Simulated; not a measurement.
A computed series for NaCl: pressure series

The reference is NaCl in the rock salt structure (space group Fm-3m, No. 225; a = 5.6956 Å).

Cell and atoms are relaxed at each pressure.

All numbers come from PBE, no SOC, earlier PAW set.

Computed cases, in order: pressure −2 GPa; pressure −1 GPa; 0 GPa (base); pressure 3 GPa; pressure 7 GPa; pressure 15 GPa; pressure 30 GPa; pressure 50 GPa; pressure 75 GPa; pressure 100 GPa.

Problem. Between which two neighbouring cases does the gap turn between direct and indirect?

Solution. Between pressure 15 GPa (6.44 eV, direct at Γ) and pressure 30 GPa (7.18 eV, indirect, Γ → X). The whole series: pressure −2 GPa: 4.62 eV, direct at Γ; pressure −1 GPa: 4.83 eV, direct at Γ; 0 GPa (base): 5.00 eV, direct at Γ; pressure 3 GPa: 5.40 eV, direct at Γ; pressure 7 GPa: 5.81 eV, direct at Γ; pressure 15 GPa: 6.44 eV, direct at Γ; pressure 30 GPa: 7.18 eV, indirect, Γ → X; pressure 50 GPa: 6.71 eV, indirect, Γ → X; pressure 75 GPa: 6.19 eV, indirect, Γ → X; pressure 100 GPa: 5.73 eV, indirect, Γ → X.

Load acts through the strain it causes; cell and atoms are relaxed under it. Stability against distortions was not tested. All cases keep the rock salt structure; real NaCl changes to the CsCl structure at around 30 GPa, so the cases at 50 GPa and above are hypothetical.
